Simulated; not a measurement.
**Hypothetical P6_3/mmc PbS, pressure series**

The parent structure is PbS (space group P6_3/mmc, No. 194; a hypothetical phase, not in the database extracts checked).

```xyz
4
Lattice="5.0012 0.0000 0.0000 -2.5006 4.3312 0.0000 0.0000 0.0000 5.9825" Properties=species:S:1:pos:R:3 pbc="T T T"
Pb     2.5006     1.4437     1.4956
Pb     0.0000     2.8875     4.4868
S      2.5006     1.4437     4.4868
S      0.0000     2.8875     1.4956
```

Cell and atoms are relaxed at each pressure.

Computed with r2SCAN/PAW, without spin-orbit coupling. Band edges are the extremes among sampled k-points only (a Γ-centred 8×8×6 mesh and a path through the symmetry points).

Computed cases, in order: pressure −2 GPa; pressure −1 GPa; 0 GPa (base); pressure 0.3 GPa; pressure 0.7 GPa; pressure 1.5 GPa; pressure 3 GPa; pressure 5 GPa; pressure 7.5 GPa; pressure 10 GPa.

Question: Between which two neighbouring cases does the gap on these k-points turn between direct and indirect?

Answer: Between pressure 3 GPa (1.62 eV, direct at H) and pressure 5 GPa (1.53 eV, indirect, H → k = (0.125, 0.125, 0.167) in the run's primitive reciprocal basis). The whole series: pressure −2 GPa: 1.79 eV, direct at H; pressure −1 GPa: 1.76 eV, direct at H; 0 GPa (base): 1.73 eV, direct at H; pressure 0.3 GPa: 1.72 eV, direct at H; pressure 0.7 GPa: 1.70 eV, direct at H; pressure 1.5 GPa: 1.68 eV, direct at H; pressure 3 GPa: 1.62 eV, direct at H; pressure 5 GPa: 1.53 eV, indirect, H → k = (0.125, 0.125, 0.167) in the run's primitive reciprocal basis; pressure 7.5 GPa: 1.38 eV, indirect, H → k = (0.125, 0.125, 0.167) in the run's primitive reciprocal basis; pressure 10 GPa: 1.25 eV, indirect, H → k = (0.125, 0.125, 0.167) in the run's primitive reciprocal basis.

The indirect edge lies at a mesh point, so the true minimum may lie between points and somewhat lower, and the turn may come at a lower pressure on a denser mesh. With Pb present, leaving out spin-orbit coupling can change the band edges. Load acts through the strain it causes; cell and atoms are relaxed under it. Stability against distortions was not tested. No other phases were tried under pressure. The base started in P6_3mc and relaxed to P6_3/mmc at this level.
